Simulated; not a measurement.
Defect migration in epsilon TaN: Ta vacancy, neutral cell. Level of theory: PBE, PAW (plane waves to 420 eV).

Cell of 72 host sites held at the relaxed PBE lattice; a 2×2×3 k-point mesh shifted by half a step along c; Fermi-Dirac width 0.10 eV, spin-restricted; finite-size errors left in. Energies are static. Spin-orbit coupling is left out. Forms of the defect that were not tried may lie lower.

Barriers: single points on a 4×4×4 k-point mesh shifted by half a step along c at the bands' geometries (they differ from the bands' own by up to 0.07 eV, and are uncertain by about as much).

A. a nearby Ta atom hops onto the vacant site; the atom moves 2.78 Å along (0.00, 0.00, -0.95) of the unit cell; the moving atom starts with neighbours 3 N at 2.13, 3 N at 2.22 Å and ends with 3 N at 2.13, 3 N at 2.22 Å; saddle order not checked, on a symmetry element.
B. a nearby Ta atom hops onto the vacant site; the atom moves 3.31 Å along (0.33, 0.66, -0.49) of the unit cell; from a vacant Ta site with 3 nearest neighbours to a vacant Ta site with 6 nearest neighbours; the moving atom starts with neighbours N at 2.14, 3 N at 2.17, N at 2.19, N at 2.20 Å and ends with N at 2.02, 2 N at 2.06 Å; the start lies 0.69 eV above the lowest site run; saddle order not checked.

A band can be held on a symmetry element, so unchecked saddle points there may be too high.

Question: Order them by forward barrier (lowest first) at the level PBE, PAW.

Answer: A (4.13 eV), B (4.56 eV)
